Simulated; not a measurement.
# PBE against r2SCAN: Ag, uniaxial strain ε_zz = −1.55 %

The reference is Ag in the fcc (Cu type) structure (space group Fm-3m, No. 225; a = 4.149 Å; relaxed with 0.1 eV smearing). Axes: x, y, z lie along the cube axes.

(Cell as relaxed with PBE.)

Levels (PAW, earlier PAW set): PBE (420 eV, no spin-orbit coupling); r2SCAN (500 eV, spin-orbit coupling left out).

Each level relaxes its own structure.

```csv
base,PBE,r2SCAN
volume per atom,17.85 Å³,17.29 Å³
lattice parameter a,4.149 Å,4.105 Å
band gap,zero,zero
```

Perturbation: uniaxial strain ε_zz = −1.55 %, all other strain components held at zero, atoms relaxed at fixed cell.

```tsv
quantity	PBE	r2SCAN
pressure (mean of the normal stresses, compression positive)	1.5 GPa	1.7 GPa
energy relative to the base (free energy F)	+1.5 meV/atom	+1.7 meV/atom
shortest interatomic distance	2.911 Å	2.880 Å
```

PBE's pressure lies 0.2 GPa below r2SCAN's; PBE's shortest interatomic distance lies 0.031 Å above r2SCAN's (1.1 %). Neither level is exact; r2SCAN is the comparison here, not a measurement.

Whether these cells are dynamically stable was not tested.
